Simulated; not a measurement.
Terminations of the (111)A surface of zinc-blende GaP (Ga plane on top), measured from the surface '2x2 with 3 H on 4 top atoms'. Atoms come from or go to: Al: fcc Al, Ga: alpha gallium, H: ½ H2(g), I: ½ I2(g), O: ½ O2(g), P: black phosphorus, Si: silicon. ΔE is the energy of forming the row's surface from that one (negative: more stable at these reservoirs); the vacuum level's shift is aligned on the shared bottom. No zero-point or thermal terms. These are constructed structures in small cells; real faces may alloy, dewet or reconstruct in larger ones, and not all known structures of the face are among them. Slabs of about 13 Å with all that they carry, Fermi-Dirac smearing of 0.025 eV. Bottom of the slabs: H caps. Relaxed from the named starts with such symmetry as they have, on meshes of like density; energies extrapolated to zero smearing; no spin-orbit coupling, no U. Spin-polarised runs, if any, are marked in brackets, and their order is one that fits the cell; the others ran without spin. Where a second, spin-polarised start was run, the lower counts. A dash marks a value that is undefined for that row (no clear gap, or no work function of a gapped slab) or was not read reliably on its mesh.

Level of theory: PBE (plane waves to 420 eV, PAW).

```tsv
surface	atoms added per 1x1	ΔE per 1x1 (eV)	slab gap (eV)	shift of the vacuum level (eV)
2x2 with 2 H on 4 top atoms [spin, 1.0 μB a cell]	-0.25 H	0.22	–	-0.17
2x2 Ga vacancy	-0.25 Ga, -0.75 H	0.37	…	-0.90
2x2 Ga adatom at H3	+0.25 Ga, -0.75 H	0.43	0.49	-0.93
Ga trimer, 2x2 (like top atoms buckled by 1.1 Å)	+0.75 Ga, -0.75 H	0.62	0.45	-0.64
2x2 P adatom at T1 (2 Ga–P bonds formed) [spin start, no net moment]	-0.75 H, +0.25 P	0.37	0.72	0.03
I on every top atom [spin, 0.4 μB a cell]	-0.75 H, +1 I	-0.89	–	0.07
relaxed from the ideal Ga-terminated 1x1 (like top atoms buckled by 0.7 Å) [spin, 2.9 μB a cell]	-0.75 H	0.66	–	-0.51
2x2 Al adatom at H3	+0.25 Al, -0.75 H	0.53	0.54	-1.01
2x2 Al adatom at T4	+0.25 Al, -0.75 H	0.49	0.58	-0.71
2x2 Ga adatom at T1 (2 Ga–Ga bonds formed)	+0.25 Ga, -0.75 H	0.43	0.49	-0.93
2x2 Si adatom at T4 [spin, 1.0 μB a cell]	-0.75 H, +0.25 Si	…	0.25	-0.44
2x2 with 3 OH on 4 top atoms [spin start, no net moment]	+0.75 O	…	1.37	0.70
```

Q: Some entries are withheld; supply them.

A: 
- 2x2 Ga vacancy, slab gap (eV): 1.13
- 2x2 Si adatom at T4 [spin, 1.0 μB a cell], ΔE per 1x1 (eV): 0.64
- 2x2 with 3 OH on 4 top atoms [spin start, no net moment], ΔE per 1x1 (eV): -2.03
